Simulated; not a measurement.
Terminations of the (111) surface of fcc Rh, measured from the surface 'clean 1x1'. Atoms come from or go to: Bi: rhombohedral Bi, Co: hcp Co, ferromagnetic, Cr: bcc Cr, antiferromagnetic, Ir: fcc Ir, Mg: hcp Mg, Mn: fcc-type Mn, layered antiferromagnet, Ni: fcc Ni, ferromagnetic, Os: hcp Os, Rh: fcc Rh, Si: silicon, Sn: beta tin, Ti: hcp Ti, Zn: hcp Zn. ΔE is the energy of forming the row's surface from that one (negative: more stable at these reservoirs); the vacuum level's shift is aligned on the shared bottom. No zero-point or thermal terms. These are constructed structures in small cells; real faces may alloy, dewet or reconstruct in larger ones, and not all known structures of the face are among them. Slabs of about 11 Å, Fermi-Dirac smearing of 0.1 eV. Bottom of the slabs: a bare face, its two planes held. Relaxed from the named starts with such symmetry as they have, on meshes of like density; energies extrapolated to zero smearing; spin only where a row says so; no spin-orbit coupling, no U. Brackets mark spin-polarised runs, whose order is one that fits the cell: in a 1x1 cell the moments within a layer can only be parallel, so antiferromagnetic order within a layer, which may lie lower for Cr and Mn, was not tried. A dash marks a value that is undefined for that row (no clear gap, or no work function of a gapped slab) or was not read reliably on its mesh.

The numbers are results of PBE (plane waves to 420 eV, PAW), not measurements.

```json
[
 {"surface": "a pseudomorphic layer of Ni in the host's stacking [spin, 1.0 μB a cell]", "atoms added per 1x1": "+1 Ni", "ΔE per 1x1 (eV)": "___", "shift of the vacuum level (eV)": "-0.36", "work function (eV)": "4.79"},
 {"surface": "a pseudomorphic layer of Co in the other hollow [spin, 2.4 μB a cell]", "atoms added per 1x1": "+1 Co", "ΔE per 1x1 (eV)": "___", "shift of the vacuum level (eV)": "-0.43", "work function (eV)": "4.72"},
 {"surface": "a layer of Mg in place of the third plane", "atoms added per 1x1": "+1 Mg, -1 Rh", "ΔE per 1x1 (eV)": "-0.16", "shift of the vacuum level (eV)": "0.04", "work function (eV)": "5.18"},
 {"surface": "a pseudomorphic layer of Os in the host's stacking", "atoms added per 1x1": "+1 Os", "ΔE per 1x1 (eV)": "0.44", "shift of the vacuum level (eV)": "0.32", "work function (eV)": "5.47"},
 {"surface": "(√3x√3)R30° surface alloy, Bi on one Rh site of the top plane", "atoms added per 1x1": "+0.333 Bi, -0.333 Rh", "ΔE per 1x1 (eV)": "-0.44", "shift of the vacuum level (eV)": "-1.22", "work function (eV)": "3.94"},
 {"surface": "a pseudomorphic layer of Cr in the host's stacking [spin start, moments lost: non-magnetic]", "atoms added per 1x1": "+1 Cr", "ΔE per 1x1 (eV)": "___", "shift of the vacuum level (eV)": "-0.30", "work function (eV)": "4.85"},
 {"surface": "a pseudomorphic layer of Zn in the other hollow", "atoms added per 1x1": "+1 Zn", "ΔE per 1x1 (eV)": "-0.76", "shift of the vacuum level (eV)": "-0.70", "work function (eV)": "4.45"},
 {"surface": "a layer of Si in place of the third plane", "atoms added per 1x1": "-1 Rh, +1 Si", "ΔE per 1x1 (eV)": "___", "shift of the vacuum level (eV)": "0.24", "work function (eV)": "5.41"},
 {"surface": "a layer of Ti in place of the second plane", "atoms added per 1x1": "-1 Rh, +1 Ti", "ΔE per 1x1 (eV)": "___", "shift of the vacuum level (eV)": "-0.47", "work function (eV)": "4.65"},
 {"surface": "a layer of Mn in place of the third plane [spin, 1.5 μB a cell]", "atoms added per 1x1": "+1 Mn, -1 Rh", "ΔE per 1x1 (eV)": "-0.01", "shift of the vacuum level (eV)": "0.03", "work function (eV)": "5.20"},
 {"surface": "(√3x√3)R30° surface alloy, Sn on one Rh site of the top plane", "atoms added per 1x1": "-0.333 Rh, +0.333 Sn", "ΔE per 1x1 (eV)": "-0.64", "shift of the vacuum level (eV)": "-0.58", "work function (eV)": "4.57"},
 {"surface": "a layer of Ir in place of the third plane", "atoms added per 1x1": "+1 Ir, -1 Rh", "ΔE per 1x1 (eV)": "-0.05", "shift of the vacuum level (eV)": "0.01", "work function (eV)": "5.15"}
]
```

Q: Fill in the missing entries.

A: 
- a pseudomorphic layer of Ni in the host's stacking [spin, 1.0 μB a cell], ΔE per 1x1 (eV): 0.13
- a pseudomorphic layer of Co in the other hollow [spin, 2.4 μB a cell], ΔE per 1x1 (eV): 0.24
- a pseudomorphic layer of Cr in the host's stacking [spin start, moments lost: non-magnetic], ΔE per 1x1 (eV): 0.53
- a layer of Si in place of the third plane, ΔE per 1x1 (eV): -1.08
- a layer of Ti in place of the second plane, ΔE per 1x1 (eV): -1.34
